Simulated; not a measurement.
Base system: SiGe in the CsCl type structure (space group Pm-3m, No. 221; a = 3.245 Å; a hypothetical phase, not in the database extracts checked; relaxed with 0.1 eV smearing). Axes: x, y, z lie along the cube axes.

(Cell as relaxed with PBE.)

Levels (PAW): PBE (420 eV, without spin-orbit coupling); PBEsol (420 eV, scalar-relativistic without spin-orbit coupling).

Each level relaxes its own structure.

```
base                      PBE    PBEsol
-------------------  --------  --------
volume per atom      17.08 Å³  16.39 Å³
lattice parameter a   3.245 Å   3.200 Å
band gap                 zero      zero
```

The change: uniaxial strain ε_yy = +4.06 %, all other strain components held at zero; the atoms relax in the strained cell.

```tsv
quantity	PBE	PBEsol
stress (xx, yy, zz, yz, xz, xy; compression positive)	(-2.9, -2.0, -2.9, 0.0, 0.0, 0.0) GPa	(-3.3, -2.5, -3.3, 0.0, 0.0, 0.0) GPa
band gap	zero	zero
energy relative to the base (free energy F)	+4.0 meV/atom	+5.0 meV/atom
```

PBE's energy relative to the base lies 1.0 meV/atom below PBEsol's; the two agree on the band gap. Neither level is exact; PBEsol is the comparison here, not a measurement.

At both levels the stretch along y raises a larger tension across y than along it. This points to C11 < C12, that is, a cubic cell that is unstable to tetragonal distortion and kept cubic only by its symmetry in the relaxation. No phonon test of stability was made. The final runs are not spin-polarised.
